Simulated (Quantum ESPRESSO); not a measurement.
Quantum ESPRESSO run on Cd (P1, 4 atoms in the cell): self-consistent single point.

Method of the run: revPBE, GBRV 1.5 ultrasoft (PBE) pseudopotentials (plane waves; Quantum ESPRESSO).

The change in words: lattice scaled by 0.97; ecutwfc: 40 Ry → 24 Ry; ecutrho: 200 Ry → 120 Ry. Reference geometry:
```
CELL_PARAMETERS angstrom
      3.14220     0.00000     0.00000
     -1.57110     2.72122     0.00000
      0.00000     0.00000    10.11005
ATOMIC_POSITIONS crystal
  Cd 0.97098 0.96686 0.99159
  Cd 0.98761 0.02942 0.51191
  Cd 0.36428 0.69942 0.25407
  Cd 0.67713 0.30430 0.74243
```

Reference input (self-consistent single point, DFT, revPBE, plane waves, GBRV 1.5 ultrasoft (PBE) pseudopotentials): ecutwfc = 40 Ry; ecutrho = 200 Ry; occupations = smearing; smearing = gaussian; degauss = 0.0073499 Ry; input_dft = revpbe; potentials = {Cd: cd_pbe_v1.uspp.F.UPF}; K_POINTS = automatic 8 8 2 0 0 0; conv_thr = 1e-10 Ry. This run's input differs from it in these lines:

```diff
@@ -12,4 +12,4 @@
     ntyp = 1
-    ecutwfc = 40
-    ecutrho = 200
+    ecutwfc = 24
+    ecutrho = 120
     occupations = 'smearing'
@@ -25,6 +25,6 @@
 ATOMIC_POSITIONS angstrom
-Cd   -0.039131392   -0.090189527   -0.085005267
-Cd   -0.085148865    0.080061131    5.175383098
-Cd    0.045797900    1.903273048    2.568679607
-Cd    1.649582357    0.828079348    7.506011562
+Cd   -0.037957450   -0.087483832   -0.082455112
+Cd   -0.082594398    0.077659289    5.020121799
+Cd    0.044423973    1.846174660    2.491619316
+Cd    1.600094875    0.803236882    7.280831497
 K_POINTS automatic
@@ -32,5 +32,5 @@
 CELL_PARAMETERS bohr
-   5.937895539     0.000000000     0.000000000
-  -2.968946825     5.142368084     0.000000000
-   0.000000000     0.000000000    19.105218047
+   5.759758616     0.000000000     0.000000000
+  -2.879878363     4.988096512     0.000000000
+   0.000000000     0.000000000    18.532062224
```

The program printed (abridged):

```
     Self-consistent Calculation

     iteration #  1     ecut=    24.00 Ry     beta= 0.70

     negative rho (up, down):  8.520E-02 0.000E+00

     total energy              =    -458.73906320 Ry
     estimated scf accuracy    <       0.59879588 Ry

     iteration #  2     ecut=    24.00 Ry     beta= 0.70

     negative rho (up, down):  8.877E-02 0.000E+00

     total energy              =    -458.93752386 Ry
     estimated scf accuracy    <       0.24422336 Ry

     iteration #  3     ecut=    24.00 Ry     beta= 0.70

     negative rho (up, down):  8.913E-02 0.000E+00

     total energy              =    -458.95802159 Ry
     estimated scf accuracy    <       0.34100008 Ry

   [... 11 blocks of this kind left out ...]

     iteration # 15     ecut=    24.00 Ry     beta= 0.70

     negative rho (up, down):  9.046E-02 0.000E+00

     total energy              =    -459.00014997 Ry
     estimated scf accuracy    <          1.1E-10 Ry

     iteration # 16     ecut=    24.00 Ry     beta= 0.70

     negative rho (up, down):  9.046E-02 0.000E+00
     End of self-consistent calculation

     the Fermi energy is    13.3273 ev

!    total energy              =    -459.00014997 Ry
     estimated scf accuracy    <          3.0E-11 Ry
     smearing contrib. (-TS)   =      -0.00013510 Ry
     internal energy E=F+TS    =    -459.00001487 Ry

     convergence has been achieved in  16 iterations

     negative rho (up, down):  9.046E-02 0.000E+00

     Forces acting on atoms (cartesian axes, Ry/au):

     atom    1 type  1   force =     0.00331494    0.00214141    0.01154116
     atom    2 type  1   force =     0.00981597   -0.00594003   -0.03790169
     atom    3 type  1   force =    -0.00307332   -0.00211611   -0.00365769
     atom    4 type  1   force =    -0.01005759    0.00591473    0.03001822

     Total force =     0.052740     Total SCF correction =     0.000035

     negative rho (up, down):  9.046E-02 0.000E+00
          total   stress  (Ry/bohr**3)                   (kbar)     P=      -50.05
  -0.00044007  -0.00001767  -0.00003606          -64.74       -2.60       -5.30
  -0.00001767  -0.00045999   0.00002877           -2.60      -67.67        4.23
  -0.00003606   0.00002877  -0.00012073           -5.30        4.23      -17.76

   JOB DONE.
```

The run converged in 16 iterations. Against the reference run the free energy goes up by 317 meV/atom, the pressure goes from 4.25 to -5.01 GPa and the largest force goes from 0.698 to 1.018 eV/Å. The fall in pressure is an artefact of the low cutoff (Pulay stress from the incomplete basis): compression by itself raises the pressure. The energy change likewise mixes compression with the basis error, so neither figure shows what compression alone does.

The starting cell was generated: these elements placed on a structure prototype, without a prior relaxation; it need not be a known phase or ordering of this composition. Its atoms were displaced at random from the sites of space group no. 194. For this run, on top of that: lattice scaled by 0.97. Forces in this geometry exceed 1 eV/Å.

Cost on one core of a shared machine: roughly 2 min.
